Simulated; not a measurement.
# SiO2: element substitutions

Start from SiO₂ (space group R32, No. 155; a cell from a computed database, its experimental status unchecked).

```xyz
9
Lattice="3.9973 2.3078 2.6207 -3.9973 2.3078 2.6207 0.0000 -4.6157 2.6207" Properties=species:S:1:pos:R:3 pbc="T T T"
Si     1.7174     0.0000     3.9311
Si    -0.8587     1.4873     3.9311
Si    -0.8587    -1.4873     3.9311
O     -1.5272     0.0000     3.9311
O      0.7636    -1.3226     3.9311
O      0.7636     1.3226     3.9311
O     -1.3335    -2.3059     2.6207
O      2.6637    -0.0019     2.6207
O     -1.3302     2.3078     2.6207
```

Each row replaces one element on all its sites; cell and atoms are relaxed.

Level of theory: PBEsol, spin-orbit coupling left out.

### Question
Only one of these keeps a band gap. Which?
A. Si → Ga
B. Si → P
C. O → S

### Answer
C, O → S. Computed: O → S: 1.44 eV; Si → P: zero; Si → Ga: zero

Whether these cells are dynamically stable was not tested. As relaxed here, SiS2, PO2 and GaO2 are hypothetical phases, not in the database extracts checked. The final runs are not spin-polarised. An odd electron count without spin: PO2 and GaO2. PO2 and GaO2 changed shape or symmetry markedly on relaxing and may have left the parent's structure type.
